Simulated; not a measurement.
Consider the following.

```xyz
1
Lattice="2.7696 0.0000 0.0000 1.3848 2.3986 0.0000 1.3848 -0.7995 2.4003" Properties=species:S:1:pos:R:3 pbc="T T T"
Al     0.0000     0.0000     0.0000
```

No spin polarisation.

Method: PBE, scalar-relativistic without spin-orbit coupling. Γ-centred 20×20×20 mesh, Fermi–Dirac width 0.05 eV.

What band gap does the calculation give?

Zero.

Estimate the space group.

R-3m (No. 166).

What pressure (mean of the normal stresses, compression positive) does the calculation give?

3.3 GPa.

The cells carry an imposed strain or load. Stability against distortions was not tested. The cell was made from Al in the fcc (Cu type) structure (space group Fm-3m, No. 225) by this change: biaxial strain −3.06 %, plane normal [111], relaxed out of plane.
